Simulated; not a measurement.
An input (plane-wave PAW DFT at the PBE-D3(BJ) level (420 eV), without spin-orbit coupling):

Input:
```yaml
crystal:
  lattice:
    - [3.1540841246, 0, 0]
    - [-1.5770420623, 2.7315169776, 0]
    - [0, 0, 12.1373139524]
  atoms:
    - { symbol: S, position: [0.3333333333, 0.6666666667, 0.1202569757] }
    - { symbol: W, position: [0.6666666667, 0.3333333333, 0.25] }
    - { symbol: S, position: [0.3333333333, 0.6666666667, 0.3797430243] }
    - { symbol: S, position: [0.6666666667, 0.3333333333, 0.6202569757] }
    - { symbol: W, position: [0.3333333333, 0.6666666667, 0.75] }
    - { symbol: S, position: [0.6666666667, 0.3333333333, 0.8797430243] }
basis: { ecutwfc: 420, ecutrho_ratio: 4, xc_grid: 2, fft_grid_basis: typed }
kpoints: { mp_grid: { grid: [12, 12, 3] } }
hamiltonian:
  xc: pbe
  dispersion: d3bj
  pseudopotentials: { kind: paw }
scf: { occupations: { method: fermi_dirac, width: 0.05 }, convergence: { dr2_threshold: 0.0000000006 } }
output: { forces: true, stress: true }
checkpoint: { write: state.ck, write_every: 1000 }
```

### Question
Which set-up lines will the program print for symmetry, k-points, plane waves at Γ and bands?

### Answer
Space group P63/mmc (ITA 194) with 24 operations, k-points 38 of 432, 2033 plane waves at Γ, 32 bands.

No symmetry-breaking start was tried, so stability is untested.
